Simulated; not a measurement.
# Alloy series in MgSe

Consider MgSe in the rock salt structure (space group Fm-3m, No. 225; a = 5.472 Å).

The other end (x = 1) is MgPt in the rock salt structure (space group Fm-3m, No. 225; a hypothetical phase, not in the database extracts checked): 18.25 Å³/atom, gap zero; this end may not be an ambient phase.

Pt replaces a fraction x of Se; each row is one arrangement (x, atoms in the cell, starting space group or random), fully relaxed.

The values are results of Kohn–Sham DFT with the r2SCAN functional, run with PAW and 500 eV plane waves, no SOC, not measurements.

Notes on the quantities. mixing energy: to 0.01 eV only: unlike meshes or grids; against an end that may be hypothetical.

| change | mixing energy | band gap | density |
|---|---|---|---|
| base | – | 2.48 eV | 4.19 g/cm³ |
| x(Pt) = 0.25, 8 atoms, I4/mmm | (withheld) | (withheld) | 5.46 g/cm³ |
| x(Pt) = 0.25, 8 atoms, P4/mmm | +0.06 eV/atom | 0.97 eV | 5.46 g/cm³ |
| x(Pt) = 0.5, 8 atoms, P4/nmm | 0.00 eV/atom | zero | 7.00 g/cm³ |
| x(Pt) = 0.75, 8 atoms, Pm-3m | +0.08 eV/atom | zero | 8.29 g/cm³ |

Problem. Some entries are withheld; estimate them.

Solution. 
- x(Pt) = 0.25, 8 atoms, I4/mmm, mixing energy: +0.07 eV/atom
- x(Pt) = 0.25, 8 atoms, I4/mmm, band gap: 2.02 eV

These are small ordered cells, not random alloys; other orderings at the same x differ. Spin-orbit coupling, missing from the scalar runs, can matter with Pt. No phonon test of stability was made. All final runs are without spin polarisation. The zero or small gap of Mg2PtSe and Mg4Pt3Se can change with the level of theory.
